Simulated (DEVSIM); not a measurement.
Structure: Ni/Ta2O5/n-Ge capacitor, at 300 K.

```
layer (left to right)  material  thickness (nm)  Nd (cm⁻³)
---------------------  --------  --------------  ---------
1                         Ta2O5            14.0          -
2                            Ge           14000     1.9e15
```

Metal gate on the left, work function 5.1 eV. Fixed charge at the semiconductor interface 1.3e12 cm⁻² (in units of +e); no interface traps.

Constants are typed, rounded textbook-type inputs, not results; the design itself was drawn at random and stands for no fabricated device. Values at 300 K.

```
parameter      Ta2O5       Ge
-------------  -----  -------
gap (eV)         4.4    0.664
affinity (eV)    3.3        4
permittivity      24       16
Nc (cm⁻³)          -  1.04e19
Nv (cm⁻³)          -     6e18
```

Simulated with DEVSIM: 1D Poisson equation in equilibrium, Boltzmann statistics, complete ionisation; no quantum confinement or tunnelling. Metal contacts follow the ideal Schottky-Mott rule: no Fermi-level pinning, no interface dipoles.

The substrate doping was swept, all else fixed.

| substrate doping (cm^-3) | threshold voltage (band bending 2φF) (V) | minimum of the low-frequency capacitance (μF/cm²) | flat-band voltage (V) |
|---|---|---|---|
| 9.5e13 | 0.58 | 0.0206 | 0.66 |
| 1.9e14 | 0.56 | 0.0225 | 0.68 |
| 3.8e14 | 0.55 | 0.0262 | 0.70 |
| 9.5e14 | 0.52 | 0.0342 | 0.72 |
| 1.9e15 | 0.50 | 0.0406 | 0.74 |
| 3.8e15 | 0.47 | 0.0513 | 0.76 |

From the first row to the last the threshold voltage (band bending 2φF) goes from 0.58 to 0.47. From the first row to the last the minimum of the low-frequency capacitance goes from 0.0206 to 0.0513.
